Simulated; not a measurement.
# Element substitutions in ZrSe2

The parent structure is ZrSe₂ in the CdI2 type structure (space group P-3m1, No. 164; a = 3.735 Å, c = 6.032 Å; layered, stacked along the Cartesian z axis).

Each row replaces one element on all its sites; cell and atoms are relaxed.

Computed with an electronic-structure code, PBE-D3(BJ), PAW, cutoff 420 eV, no SOC.

Task: Only one of these has a band gap after relaxation. Which?
A. Se → O
B. Se → Pt
C. Se → As
D. Se → Ge

Result: A, Se → O. Computed: Se → Pt: zero; Se → Ge: zero; Se → O: 3.97 eV; Se → As: zero

With Pt present, leaving out spin-orbit coupling can change the band edges. Stability against distortions was not tested. As relaxed here, ZrPt2, ZrGe2, ZrO2 and ZrAs2 are hypothetical phases, not in the database extracts checked. All final runs are without spin polarisation. ZrGe2 and ZrAs2 have a high density of states at the Fermi level and may be magnetic at this level. Gaps under 0.05 eV, about the width of the smearing, are given as zero. The zero or small gap of ZrSe2 may open or grow at a better level of theory.
